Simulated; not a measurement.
Step 15 of the relaxation of N interstitial in monoclinic HfO2, charge −1: positions (Å) and forces (eV/Å). The numbers are results of PBE, PAW (plane waves to 420 eV), not measurements. 2×2×2 shifted k-points, no spin polarisation. The relaxation began from host sites, with small random moves. Other starts of this defect can end lower.

```
97
Lattice="10.3230 0.0000 0.0034 0.0000 10.4240 0.0000 -1.8001 0.0000 10.5525" Properties=species:S:1:pos:R:3:forces:R:3 pbc="T T T"
Hf     1.2333     0.2902     1.0961    0.3001   -0.2508   -0.1876
Hf     0.7587     2.4016     3.7470    0.2638   -0.2028    0.3914
Hf     3.4095     2.8245     1.5633    0.1290   -0.0261   -0.4010
Hf     3.0139     5.0009     4.2142    0.1474    0.1689   -0.0153
O     -0.4225     0.8814     4.4963   -0.0120    0.1026   -0.1453
O     -0.0538     1.6640     1.8916   -0.1603    0.2716    0.0977
O      1.4222     3.8598     5.2003   -0.0635   -0.0450   -0.1237
O      1.8882     4.0481     2.6897   -0.0366   -0.0951    0.0945
O      2.3429     1.3074     2.7720   -0.1201   -0.0332    0.1144
O      2.9383     1.1602     0.1650   -0.1106   -0.0327   -0.0546
O      4.2229     3.5070     3.4409    0.0024   -0.0038    0.0804
O      4.6890     4.3644     0.8203    0.1841    0.0984    0.2106
Hf     0.3249     0.2377     6.3879    0.1227   -0.1126    0.1425
Hf    -0.1821     2.3747     9.0137   -0.0051   -0.1365   -0.1439
Hf     2.5496     2.8339     6.8236    0.0466   -0.0986    0.1523
Hf     2.2393     5.0443     9.4204    0.1467    0.1241   -0.1149
O     -1.2836     0.8036     9.7180   -0.1107   -0.0773    0.0054
O     -0.9022     1.7184     7.0799   -0.0198    0.0035    0.0779
O      0.8896     3.6932    10.2345    0.2971   -0.0528    0.0787
O      0.9972     3.9893     7.7611   -0.0271   -0.1120   -0.0576
O      1.4613     1.2674     8.0334   -0.0338    0.0520   -0.0768
O      1.9160     1.3343     5.4006   -0.0640    0.0460   -0.0824
O      3.3687     3.5106     8.6834   -0.0932    0.0339    0.0054
O      3.7740     4.3221     6.0904   -0.0365    0.0057   -0.1399
Hf     1.1794     5.3738     1.1257    0.0283   -0.0473   -0.0034
Hf     0.7814     7.5923     3.7275    0.1283    0.0349    0.0938
Hf     3.4502     8.0157     1.5400    0.0291   -0.0192   -0.2604
Hf     3.0028    10.1979     4.1697    0.0308    0.0924    0.0683
O     -0.4121     6.0937     4.4581   -0.0610   -0.0512   -0.0409
O      0.0355     6.9274     1.8374   -0.1345    0.1645    0.1072
O      1.4304     9.0798     5.1578   -0.0098    0.0136   -0.0949
O      1.8829     9.1997     2.5090   -0.0172    0.0183    0.0040
O      2.3805     6.5230     2.7704   -0.0373   -0.0229    0.1049
O      2.8055     6.4573     0.1302   -0.0002    0.0824    0.0625
O      4.2186     8.7172     3.4315    0.0141   -0.0119    0.0014
O      4.7065     9.4678     0.7818    0.0254    0.0264    0.0740
Hf     0.3311     5.4257     6.3660    0.1110    0.1378    0.3279
Hf    -0.1285     7.5454     9.0319    0.1262    0.0151    0.0210
Hf     2.5709     8.0579     6.8182   -0.0127   -0.1432    0.2133
Hf     2.0970    10.1920     9.4637    0.0518   -0.1360   -0.0722
O     -1.2991     6.0048     9.7391   -0.0215   -0.0504    0.0777
O     -0.8586     6.9254     7.1106   -0.0294    0.0001   -0.0646
O      0.5426     8.9953    10.4287   -0.0488    0.0222    0.1231
O      0.9740     9.1562     7.7983   -0.0298    0.0706   -0.0470
O      1.4905     6.5087     8.0467   -0.0048   -0.0644   -0.0523
O      1.9198     6.5527     5.4108   -0.0495   -0.0224   -0.1266
O      3.3395     8.6997     8.7000   -0.0104    0.0421   -0.0340
O      3.7749     9.5261     6.0674    0.0423    0.0949   -0.1397
Hf     6.3702     0.2204     1.0878   -0.1463   -0.0813   -0.1031
Hf     5.9176     2.3857     3.7257   -0.1022   -0.0584    0.0122
Hf     8.6050     2.8263     1.5654   -0.2339    0.0454   -0.2592
Hf     8.1778     4.9833     4.1809   -0.1737    0.3540    0.1552
O      4.7255     0.8882     4.4682   -0.0238    0.0072   -0.0263
O      5.1672     1.6965     1.8348    0.0070    0.0097    0.0549
O      6.5842     3.8755     5.1589    0.0804   -0.0012   -0.0813
O      7.0196     3.9491     2.5361    0.1517   -0.1302    0.0586
O      7.5009     1.2636     2.7585    0.1164    0.0182    0.0459
O      7.9861     1.3294     0.1105    0.0821    0.1295    0.1779
O      9.3507     3.4780     3.4931    0.0651   -0.1335   -0.1851
O      9.6139     4.4891     0.9276   -0.2709   -0.2429    0.1487
Hf     5.4905     0.2278     6.3562   -0.0306   -0.0094    0.1897
Hf     5.0491     2.3566     9.0017   -0.1006    0.0521   -0.0499
Hf     7.7129     2.8440     6.8093   -0.1326   -0.0959    0.0399
Hf     7.2375     4.9826     9.4803   -0.0491    0.2158   -0.2040
O      3.8493     0.8657     9.7275    0.0607    0.0410    0.0949
O      4.2868     1.7038     7.1017    0.0201   -0.0330   -0.0566
O      5.6480     3.8484    10.4205    0.0321   -0.0347    0.1020
O      6.1179     3.9459     7.7861    0.0108   -0.0306   -0.0113
O      6.6347     1.2539     8.0272    0.0172   -0.0096    0.0034
O      7.0645     1.3465     5.3887    0.0216    0.0037   -0.0440
O      8.4187     3.4889     8.7122    0.0729   -0.0544   -0.0996
O      8.9150     4.3443     6.1009   -0.0183   -0.0045   -0.1669
Hf     6.4112     5.4325     1.1268   -0.1808    0.0503   -0.2975
Hf     5.9409     7.6043     3.7227   -0.0252   -0.0145    0.0950
Hf     8.6440     8.0506     1.5482   -0.0766   -0.0738   -0.2991
Hf     8.1827    10.2046     4.1748   -0.0998    0.0860    0.1145
O      4.7612     6.1095     4.4702   -0.0719   -0.0218   -0.0439
O      5.1967     6.9278     1.8335    0.0386    0.0277    0.0975
O      6.5984     9.0920     5.1466    0.0158   -0.0208   -0.0675
O      7.0489     9.1611     2.5113    0.0633    0.0044    0.0399
O      7.5375     6.4801     2.7651   -0.0115   -0.0321    0.0687
O      7.9851     6.5890     0.1055    0.0097   -0.0036    0.1523
O      9.3839     8.7147     3.4514    0.0238   -0.0340   -0.0276
O      9.8439     9.5218     0.7996    0.0607    0.0854    0.0983
Hf     5.4930     5.4372     6.3659    0.0399    0.1041    0.2701
Hf     5.0757     7.6304     8.9972   -0.0896   -0.0588    0.0085
Hf     7.7472     8.0413     6.8129   -0.0585   -0.1834    0.1469
Hf     7.2901    10.1903     9.4662   -0.0457   -0.1644   -0.1865
O      3.8991     6.1308     9.7502   -0.0409   -0.0707    0.0186
O      4.2967     6.9274     7.1030   -0.0329    0.0019   -0.0450
O      5.6976     9.0918    10.4269    0.1002    0.0780    0.0471
O      6.1553     9.1575     7.7828    0.0391    0.0589   -0.0426
O      6.6314     6.4658     8.0347    0.0365   -0.0345   -0.0137
O      7.0873     6.5645     5.4035    0.0404   -0.0442   -0.1121
O      8.4589     8.6379     8.7475   -0.0733    0.1282   -0.0129
O      8.9290     9.5339     6.0996   -0.0123    0.0583   -0.1330
N      1.4678     3.2516     0.4296    0.0275    0.2430    0.0777
```

The cell's energy here lies 0.69 eV above the relaxed end, reached after 29 steps.
